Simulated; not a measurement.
A periodic model of molten In$_{22}$WO$_{36}$: The frame is taken from the liquid, at a set temperature of 2300 K (mean kinetic temperature of the stretch 2315 K), run with the CHGNet potential and a short-range wall. O atoms were pushed apart under 1.9 Å during the dynamics, to hinder bonds among them. The volume is set by the preparation, not predicted. It is a model cell: composition and starting density were chosen by hand, and all elements were melted together. Levels lie close to the Fermi energy in this frame, and no moments were tried. The stretch lasted under a few ps.

```
In22WO36
1.0
    9.34676     0.00000     0.00000
    0.00000     9.34676     0.00000
    0.00000     0.00000     9.34676
In W O
22 1 36
Direct
  0.73827   0.83222   0.49272
  0.32742   0.26086   0.03485
  0.73566   0.14944   0.74012
  0.13018   0.91641   0.19725
  0.25520   0.29017   0.38477
  0.02893   0.95427   0.55427
  0.96342   0.21843   0.19706
  0.61163   0.76309   0.77973
  0.08440   0.54780   0.03506
  0.53097   0.54998   0.17206
  0.06169   0.39720   0.62612
  0.78014   0.47480   0.34878
  0.43213   0.87635   0.34890
  0.80705   0.75072   0.09631
  0.15801   0.63304   0.37471
  0.79645   0.42112   0.88525
  0.44496   0.83853   0.00736
  0.35841   0.08533   0.68731
  0.04671   0.08178   0.87447
  0.65111   0.14169   0.09070
  0.61360   0.17489   0.44751
  0.49028   0.42489   0.68275
  0.23614   0.73982   0.79870
  0.79704   0.93119   0.68538
  0.15744   0.54447   0.80869
  0.21132   0.41903   0.19247
  0.82669   0.65389   0.89325
  0.93501   0.23048   0.71657
  0.81414   0.18730   0.94098
  0.03381   0.66829   0.20366
  0.41640   0.86407   0.79362
  0.65074   0.88081   0.99962
  0.52502   0.61099   0.96005
  0.47496   0.30393   0.86706
  0.41199   0.99063   0.17683
  0.28290   0.27059   0.64273
  0.31511   0.69639   0.21443
  0.57116   0.43137   0.43391
  0.70752   0.42855   0.67576
  0.16596   0.98083   0.70532
  0.56192   0.31451   0.16935
  0.12523   0.73016   0.61338
  0.85699   0.38775   0.11428
  0.39582   0.11621   0.45477
  0.55746   0.18291   0.66108
  0.08417   0.29338   0.98340
  0.21217   0.89449   0.41322
  0.63801   0.95693   0.37072
  0.81984   0.17987   0.37727
  0.09186   0.11134   0.31285
  0.26410   0.47404   0.50143
  0.67258   0.65533   0.25377
  0.30046   0.05465   0.93853
  0.98782   0.40738   0.42525
  0.91877   0.86668   0.37417
  0.71044   0.67072   0.61474
  0.40420   0.61841   0.72756
  0.98350   0.91987   0.02630
  0.22180   0.78192   0.00049
```

Method: PBE, scalar-relativistic without spin-orbit coupling (plane waves to 420 eV, PAW). Sampling: the zone centre alone; Fermi-Dirac width 0.1 eV; no spin polarisation. One k-point is coarse where levels lie close to the Fermi energy, as here: forces can move by some tenths of an eV/Å on a denser mesh.

Task: What static pressure (without the ions' kinetic part) does the frame have on this sampling and cutoff?

Result: 63.9 kbar

Task: Give the DFT forces beside those of the CHGNet potential, and the mean absolute difference of the components.

Result: 
| atom | Fx | Fy | Fz | Fx CHGNet | Fy CHGNet | Fz CHGNet |
|---|---|---|---|---|---|---|
| In1 | 2.14 | -1.10 | -0.37 | 1.98 | -0.88 | -0.21 |
| In2 | -0.50 | 0.37 | -0.67 | -0.30 | 0.29 | -0.64 |
| In3 | 3.22 | -1.92 | 0.91 | 2.65 | -1.75 | 0.75 |
| In4 | 0.01 | -0.59 | 0.33 | 0.19 | -0.86 | 0.27 |
| In5 | 0.45 | -1.37 | -0.22 | 0.32 | -1.33 | -0.09 |
| In6 | -1.66 | -1.09 | -3.60 | -1.77 | -1.29 | -3.36 |
| In7 | -1.12 | 1.90 | -1.20 | -1.15 | 1.80 | -0.98 |
| In8 | 2.83 | -1.99 | 0.70 | 2.15 | -1.80 | 1.01 |
| In9 | 0.46 | -2.50 | -0.54 | 0.52 | -2.01 | -0.92 |
| In10 | -6.60 | -4.36 | -2.14 | -6.30 | -4.03 | -2.10 |
| In11 | 1.74 | -0.21 | 1.66 | 1.75 | -0.13 | 1.48 |
| In12 | 0.67 | -1.69 | 1.18 | 0.48 | -1.84 | 1.21 |
| In13 | -1.34 | -0.51 | 1.62 | -1.53 | -0.55 | 1.63 |
| In14 | 1.61 | 1.03 | -0.54 | 1.84 | 0.79 | -0.59 |
| In15 | 1.42 | -0.60 | 1.75 | 1.27 | -0.35 | 1.71 |
| In16 | -0.04 | 1.27 | 0.45 | -0.01 | 1.13 | 0.41 |
| In17 | -2.24 | 0.75 | 4.46 | -2.34 | 0.39 | 3.87 |
| In18 | 1.05 | -1.54 | 1.57 | 0.99 | -1.86 | 1.71 |
| In19 | 0.34 | 1.23 | 1.24 | 0.46 | 1.09 | 1.17 |
| In20 | -0.03 | -1.94 | -0.34 | -0.28 | -1.80 | -0.26 |
| In21 | -0.58 | 1.51 | -2.20 | -0.16 | 1.57 | -2.26 |
| In22 | -1.60 | -0.52 | -1.46 | -1.85 | -0.40 | -1.22 |
| W23 | 0.01 | -3.79 | -5.65 | -0.25 | -2.80 | -4.93 |
| O24 | 0.30 | 1.57 | 0.65 | 0.49 | 1.48 | 0.76 |
| O25 | -0.31 | 1.57 | 1.63 | -0.95 | 0.28 | 2.11 |
| O26 | 1.28 | -1.02 | -0.09 | 1.24 | -1.13 | -0.04 |
| O27 | 0.65 | -1.23 | 1.01 | 0.54 | -0.95 | 1.09 |
| O28 | 2.32 | 0.19 | -0.67 | 2.30 | 0.47 | -0.79 |
| O29 | -1.21 | -1.06 | 1.14 | -1.24 | -0.76 | 0.89 |
| O30 | -2.49 | 1.14 | -0.71 | -2.55 | 1.00 | -0.59 |
| O31 | -1.51 | 1.02 | -2.47 | -0.77 | 1.41 | -2.41 |
| O32 | 1.83 | 1.95 | -0.28 | 1.92 | 1.89 | -0.28 |
| O33 | 0.09 | 0.76 | 0.50 | 0.04 | 1.06 | 0.67 |
| O34 | -0.08 | -0.16 | 2.12 | -0.12 | -0.23 | 2.46 |
| O35 | 0.03 | 1.26 | -2.46 | 0.04 | 1.71 | -2.31 |
| O36 | -2.49 | 2.90 | 0.11 | -2.52 | 2.94 | -0.10 |
| O37 | 2.94 | 0.08 | 1.52 | 2.75 | -0.08 | 1.92 |
| O38 | 0.18 | -0.81 | -0.51 | 0.52 | -0.73 | -0.63 |
| O39 | 1.60 | -0.90 | 1.53 | 1.84 | -1.14 | 1.30 |
| O40 | 0.19 | -0.80 | 2.71 | 0.13 | -0.53 | 2.41 |
| O41 | -1.84 | 0.78 | 0.39 | -1.66 | 0.61 | 0.26 |
| O42 | 1.09 | 0.27 | 2.90 | 0.38 | 0.17 | 1.72 |
| O43 | -0.87 | 2.54 | 1.02 | -1.01 | 2.61 | 0.96 |
| O44 | -0.12 | -0.40 | -1.24 | -0.03 | -0.57 | -1.12 |
| O45 | -2.21 | -0.45 | -1.39 | -1.91 | -0.12 | -1.49 |
| O46 | 0.85 | -0.96 | -0.14 | 1.13 | -1.03 | -0.05 |
| O47 | 0.52 | -1.61 | -0.61 | 0.51 | -1.46 | -0.77 |
| O48 | -2.43 | 1.64 | -1.97 | -2.13 | 1.44 | -1.93 |
| O49 | -0.69 | 0.64 | -0.60 | -0.97 | 0.81 | -0.44 |
| O50 | 2.46 | 0.00 | 0.99 | 2.53 | 0.05 | 1.06 |
| O51 | -0.91 | 1.80 | -0.48 | -0.87 | 1.46 | -0.38 |
| O52 | 5.11 | 3.54 | 2.70 | 4.66 | 3.26 | 2.40 |
| O53 | -0.79 | 1.52 | -0.17 | -0.85 | 1.45 | -0.34 |
| O54 | -0.77 | 1.43 | -1.29 | -0.35 | 1.52 | -1.04 |
| O55 | 1.07 | -0.11 | 0.43 | 0.96 | -0.11 | 0.13 |
| O56 | -0.49 | -1.94 | -0.05 | -0.31 | -2.32 | -0.47 |
| O57 | -2.25 | 2.80 | 0.35 | -1.12 | 2.51 | 0.15 |
| O58 | -0.47 | 0.83 | 0.49 | -0.54 | 0.84 | 0.37 |
| O59 | -0.81 | -1.12 | -4.01 | -0.67 | -1.16 | -3.15 |
(forces in eV/Å)
Mean absolute difference 0.210 eV/Å against an r.m.s. DFT component of 1.70 eV/Å.
